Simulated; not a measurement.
Consider a (10-10) superlattice of 2 layers of GaP and 4 of GaAs (both in the wurtzite type), in-plane lattice that of GaAs; the cell holds Ga12P4As8 (GaP and GaAs held in this type, which need not be the stable form).

All values below come from PBE (plane waves to 420 eV, PAW). Scalar-relativistic, without spin–orbit coupling; PBE gaps are too small against experiment. Its k-point mesh 8×5×2, Fermi–Dirac width 0.01 eV.

Task: Predict its period and gap.

Result: 
| Quantity | Value |
|---|---|
| period | 20.61 Å |
| in-plane lattice vector | 4.050 Å |
| strain of bulk GaP held on this lattice, in plane and along the normal | +4.34 %, then -1.96 % |
| PBE gap of the superlattice over the mesh and listed points off it | 0.38 eV |
